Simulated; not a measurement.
The parent structure is HgSe in the zinc blende structure (space group F-43m, No. 216; a = 6.133 Å).

The other end (x = 1) is CdSe in the zinc blende structure (space group F-43m, No. 216): 28.12 Å³/atom, gap 0.48 eV.

Calculations: PBEsol (plane waves to 420 eV, PAW, without spin-orbit coupling).

Before the change:

```
Quantity            Value
---------------  --------
Volume per atom  28.84 Å³
```

Now apply this change: a fraction x = 0.25 of the Hg sites is given to Cd, ordered in a cell of 8 atoms (starting symmetry R3m) and fully relaxed.

Tabulated Pauling electronegativity and covalent radius: Hg 2.00, 1.32 Å; Cd 1.69, 1.44 Å.

Starting cell:

```
CELL_PARAMETERS angstrom
     -3.06026     0.00000    -3.06026
     -3.06026     3.06026     0.00000
      6.12051     9.18077    -9.18077
ATOMIC_POSITIONS crystal
  Se 0.31250 0.31250 0.06250
  Se 0.56250 0.56250 0.31250
  Se 0.81250 0.81250 0.56250
  Se 0.06250 0.06250 0.81250
  Hg 0.00000 0.00000 0.00000
  Hg 0.25000 0.25000 0.25000
  Hg 0.50000 0.50000 0.50000
  Cd 0.75000 0.75000 0.75000
```

Task: Predict the new mean first-shell distances and volume per atom.

Result: The mean first-shell distances amounts to Hg–Se 2.654 Å (end compound 2.656 Å), Cd–Se 2.640 Å (end compound 2.633 Å); the volume per atom falls by 0.19 Å³ to 28.65 Å³.

These are small ordered cells, not random alloys; other orderings at the same x differ. Spin-orbit coupling, missing from the scalar runs, can matter with Hg. No phonon test of stability was made. All final runs are without spin polarisation.

The program is an electronic-structure code.
